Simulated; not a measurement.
This concerns the energy of the reaction as written. Reaction: 3/4 cell B + 1/8 Cl2 (gas) → cell A. The sign is products less reactants.

Cell A: a slab of Cu (fcc, Fm-3m) cut along (111), 25 atoms, hexagonal cell of 4.45 Å (17.1 Å²), symmetry P31m within 0.02 Å, 16.5 Å thick under 16 Å of vacuum, in-plane vectors held at the crystal's; planes from bottom to top: Cu3 × 8 | Cl, its two faces unlike (dipole correction applied); added, foreign or displaced atoms, above the top plane: Cl bound to 3 Cu at 2.38 Å; spin state with PBE: run without spin, k-point mesh 12×12×1.
```
Cu24Cl
1.0
    4.44564     0.00000     0.00000
    2.22282     3.85004     0.00000
    0.00000     0.00000    32.40146
Cu Cl
24 1
Cartesian
  3.70438   1.28335   8.02208
  0.00049   0.00085  10.09865
  0.74094   1.28335  12.18965
  3.70185   1.28335  14.28213
  0.00203   0.00352  16.37820
  0.74094   1.28335  18.49658
  3.68959   1.28335  20.57217
 -0.01014  -0.01755  22.63608
  1.48204   2.56697   8.02208
  2.22183   1.28335  10.09865
  2.96376   2.56669  12.18523
  1.48330   2.56916  14.28213
  2.21876   1.28335  16.37820
  2.96376   2.56669  18.46367
  1.48943   2.57977  20.57217
  2.24309   1.28335  22.63608
  3.70486   3.84976   8.02208
  4.44613   2.56584  10.09865
  5.18658   3.85004  12.18523
  3.70612   3.84757  14.28213
  4.44767   2.56317  16.37820
  5.18658   3.85004  18.46367
  3.71225   3.83695  20.57217
  4.43550   2.58425  22.63608
  0.74094   1.28335  24.48781
```

Cell B: a slab of Cu (fcc, Fm-3m) cut along (111), 33 atoms, hexagonal cell of 5.13 Å (22.8 Å²), symmetry P3m1 within 0.02 Å, 16.5 Å thick under 16 Å of vacuum, in-plane vectors held at the crystal's; planes from bottom to top: Cu4 × 8 | Cl, its two faces unlike (dipole correction applied); added, foreign or displaced atoms, above the top plane: Cl bound to 3 Cu at 2.38 Å; spin state with PBE: run without spin, k-point mesh 8×8×1.
```xyz
33
Lattice="5.1334 0.0000 0.0000 2.5667 4.4456 0.0000 0.0000 0.0000 32.4015" Properties=species:S:1:pos:R:3 pbc="T T T"
Cu     5.1333     1.4819     8.0416
Cu     2.5668     1.4819     8.0416
Cu     6.4167     3.7047     8.0408
Cu     3.8500     3.7046     8.0416
Cu    -0.0003    -0.0002    10.1165
Cu     2.5670    -0.0002    10.1165
Cu     1.2833     2.2231    10.1165
Cu     3.8500     2.2228    10.1165
Cu     1.2833     0.7409    12.1981
Cu     3.8500     0.7406    12.1977
Cu     2.5664     2.9639    12.1977
Cu     5.1337     2.9639    12.1977
Cu     5.1324     1.4825    14.2842
Cu     2.5677     1.4825    14.2842
Cu     6.4167     3.7047    14.2870
Cu     3.8500     3.7035    14.2842
Cu     0.0004     0.0002    16.3748
Cu     2.5663     0.0002    16.3748
Cu     1.2833     2.2223    16.3748
Cu     3.8500     2.2228    16.3833
Cu     1.2833     0.7409    18.4560
Cu     3.8500     0.7332    18.4669
Cu     2.5600     2.9676    18.4669
Cu     5.1401     2.9676    18.4669
Cu     5.1419     1.4770    20.5305
Cu     2.5582     1.4770    20.5305
Cu     6.4167     3.7047    20.6200
Cu     3.8500     3.7145    20.5305
Cu    -0.0181    -0.0104    22.6528
Cu     2.5848    -0.0104    22.6528
Cu     1.2833     2.2437    22.6528
Cu     3.8500     2.2228    22.5186
Cl     1.2833     0.7409    24.5035
```

Reference: an isolated Cl2 molecule (singlet) in a box of 11 × 11 × 14 Å.

Computed with an electronic-structure code (plane waves, PAW), the program's default PAW set, cutoff 420 eV, 500 eV for r2SCAN. The structures are at rest with PBE, within the held lattices; other levels are single points on them. Neutral cells; Fermi-Dirac smearing of at most 0.10 eV in the solids, energies taken to zero width. The lattices are those relaxed with PBE, so at other levels the solids can be strained, which adds to the spread. Larger cells are relaxed from a start prepared with the learned potential CHGNet, on a coarser mesh till forces fall under 0.03 eV/Å, which some starts already meet. A dispersion term (D3(BJ), or D4 for r2SCAN) was computed beside these levels and is taken off wherever the name lacks it. The PAW files were made for PBE and serve at the other functionals too. Space groups of crystals are read within 0.01 Å. No zero-point or thermal terms. No structure search was made; lower ones may exist. The d electrons get no Hubbard U. Values are for these cell sizes. The cells' k-point meshes differ in density, so the last digit is unsettled. Cell A has symmetry P31m within 0.02 Å and got no random move, so less symmetric positions, which may lie lower, weren't tried. Cell B has symmetry P3m1 within 0.02 Å and got no random move, so less symmetric positions, which may lie lower, weren't tried.

**Question.** Give the value at the level r2SCAN.

**Answer.** -0.55 eV, for 3/4 cell B + 1/8 Cl2 (gas) → cell A.

**Question.** How does the value move with the functional?

**Answer.** 
| Level | value (eV) | less r2SCAN |
|---|---|---|
| PBE | -0.46 | 0.09 |

r2SCAN gives the more negative value, by 0.09 eV. The reaction as written adds only a quarter of a Cl atom per cell A, so the difference per Cl atom is four times as large.

The program is a quantum-chemistry and plane-wave code.
